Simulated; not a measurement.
Consider a periodic stack without vacuum, RuAl (1 1 1) on alpha cristobalite (0 0 1) (film strained to the substrate, started from cuts of the bulks and a machine-learned relaxation): substrate slab Si24O48, film Al30Ru25, surface cells [[-1, 2], [-1, -1]] and [[1, 2], [-2, 1]], film strained by -2.3 and +1.5 %, outermost planes O/O and Al/Al as cut, which need not be the usual terminations and can put a slab off its formula. Its start:

```
CELL_PARAMETERS angstrom
     11.36605     0.00000    -0.03322
     -2.27321     6.81963     0.00154
      3.71131    -2.86176    25.20305
ATOMIC_POSITIONS crystal
  Si 0.10946 0.13887 0.18337
  Si 0.44090 0.83173 0.19211
  Si 0.75744 0.48416 0.19015
  Si 0.54685 0.25766 0.03171
  Si 0.83315 0.92469 0.03800
  Si 0.16043 0.61172 0.05529
  Si 0.32749 0.00780 0.11594
  Si 0.62858 0.65803 0.11210
  Si 0.95352 0.29688 0.11736
  Si 0.26223 0.49755 0.25896
  Si 0.60145 0.17183 0.26773
  Si 0.94826 0.83165 0.25887
  O  0.15930 0.32102 0.22824
  O  0.53082 0.95826 0.23708
  O  0.83781 0.66083 0.23014
  O  0.22300 0.11811 0.13841
  O  0.51130 0.71964 0.14420
  O  0.83987 0.36031 0.15250
  O  0.42951 0.13526 0.07331
  O  0.72540 0.85066 0.08764
  O  0.06127 0.49889 0.10241
  O  0.39152 0.98439 0.16654
  O  0.69182 0.57258 0.15179
  O  0.00437 0.17682 0.15333
  O  0.23128 0.45440 0.02440
  O  0.67013 0.18959 0.03367
  O  0.93024 0.79588 0.03533
  O  0.32668 0.66338 0.21859
  O  0.65061 0.33221 0.22517
  O  0.04917 0.93846 0.21228
  O  0.36178 0.40989 0.27903
  O  0.71446 0.14424 0.29457
  O  0.01505 0.73020 0.29373
  O  0.26546 0.78842 0.08639
  O  0.57701 0.49201 0.06205
  O  0.90941 0.15725 0.06246
  Si 0.03736 0.26793 0.48563
  Si 0.38250 0.95530 0.47563
  Si 0.69284 0.61835 0.47948
  Si 0.42515 0.39904 0.33134
  Si 0.79145 0.08363 0.33439
  Si 0.10524 0.72572 0.33711
  Si 0.23231 0.11780 0.40530
  Si 0.57440 0.77941 0.39915
  Si 0.91216 0.46296 0.41639
  Si 0.25273 0.60797 0.54700
  Si 0.55926 0.27632 0.55522
  Si 0.85427 0.93223 0.55870
  O  0.13808 0.41400 0.52539
  O  0.44151 0.10193 0.52663
  O  0.73304 0.81103 0.52332
  O  0.10867 0.16965 0.43516
  O  0.48884 0.91473 0.42958
  O  0.80981 0.57363 0.44151
  O  0.32468 0.31406 0.38062
  O  0.70274 0.92362 0.37296
  O  0.02745 0.62889 0.38948
  O  0.29624 0.05006 0.44910
  O  0.60137 0.65810 0.44225
  O  0.95689 0.38631 0.46469
  O  0.19496 0.59334 0.31124
  O  0.50942 0.24962 0.31437
  O  0.89386 0.99170 0.29827
  O  0.29707 0.74461 0.49663
  O  0.61914 0.42305 0.50854
  O  0.94685 0.09389 0.51932
  O  0.36622 0.52819 0.55685
  O  0.65993 0.16227 0.56046
  O  0.91920 0.76216 0.56273
  O  0.19115 0.94677 0.35648
  O  0.50552 0.62245 0.35207
  O  0.86013 0.28005 0.37186
  Al 0.84893 0.63633 0.62134
  Al 0.23889 0.86402 0.62722
  Al 0.63534 0.05160 0.62207
  Al 0.04612 0.27103 0.62641
  Al 0.42011 0.46716 0.61492
  Al 0.62644 0.76026 0.69184
  Al 0.02373 0.95838 0.69201
  Al 0.42611 0.16333 0.69108
  Al 0.82239 0.35633 0.69232
  Al 0.22617 0.56039 0.69366
  Ru 0.03324 0.60977 0.66285
  Ru 0.43471 0.81818 0.66011
  Ru 0.83374 0.01192 0.65155
  Ru 0.22884 0.20911 0.66008
  Ru 0.62843 0.41832 0.65294
  Al 0.41280 0.85797 0.76014
  Al 0.80891 0.05618 0.76075
  Al 0.21114 0.25648 0.76046
  Al 0.61065 0.45886 0.75808
  Al 0.00809 0.65646 0.76236
  Ru 0.81667 0.70814 0.72339
  Ru 0.21858 0.90947 0.72645
  Ru 0.62075 0.11267 0.72308
  Ru 0.01459 0.30257 0.72609
  Ru 0.41915 0.50829 0.72222
  Al 0.19569 0.95168 0.82864
  Al 0.59676 0.15704 0.82973
  Al 0.99327 0.35149 0.82940
  Al 0.39853 0.55414 0.82752
  Al 0.79470 0.75734 0.83202
  Ru 0.60633 0.80898 0.79480
  Ru 0.99876 0.00271 0.79548
  Ru 0.40711 0.20870 0.79400
  Ru 0.80047 0.40543 0.79566
  Ru 0.20290 0.60361 0.79484
  Al 0.97993 0.04567 0.89688
  Al 0.38283 0.25101 0.89677
  Al 0.77803 0.45669 0.89958
  Al 0.18351 0.64529 0.89570
  Al 0.58230 0.85765 0.89899
  Ru 0.39125 0.90436 0.86348
  Ru 0.78326 0.10402 0.86854
  Ru 0.18936 0.29958 0.86356
  Ru 0.59128 0.50652 0.86535
  Ru 0.98485 0.70017 0.86569
  Al 0.77111 0.17246 0.97172
  Al 0.16499 0.33380 0.96320
  Al 0.56658 0.56741 0.96440
  Al 0.98403 0.73849 0.96703
  Al 0.36024 0.93487 0.96285
  Ru 0.17600 0.99189 0.92901
  Ru 0.56375 0.20461 0.93860
  Ru 0.97315 0.39091 0.92981
  Ru 0.37728 0.59659 0.92870
  Ru 0.77878 0.81366 0.94195
```

The start was prepared with a machine-learned potential, and the result is one local minimum, with the in-plane cell held and forces under 0.04 eV/Å; the film can end far from its bulk form.

Computed with PBE (plane waves to 420 eV, PAW). No spin–orbit coupling; the runs are not spin-polarised; PBE gaps are too small against experiment. Its k-point mesh 3×4×1, Fermi–Dirac width 0.05 eV.

Task: Predict the relaxed interface.

Result: 
* **interface area**: 77.5 Å²
* **period**: 24.28 Å
* **gaps between the outermost planes at the two interfaces**: 1.09 and 0.60 Å
* **Al–Si contacts across the interfaces within 1.22 times the sum of covalent radii**: 10, mean 2.65 Å
* **Al–O contacts across the interfaces within 1.22 times the sum of covalent radii**: 10, mean 1.87 Å
* **Ru–Si contacts across the interfaces within 1.22 times the sum of covalent radii**: 6, mean 2.46 Å
* **O–Ru contacts across the interfaces within 1.22 times the sum of covalent radii**: 2, mean 2.38 Å
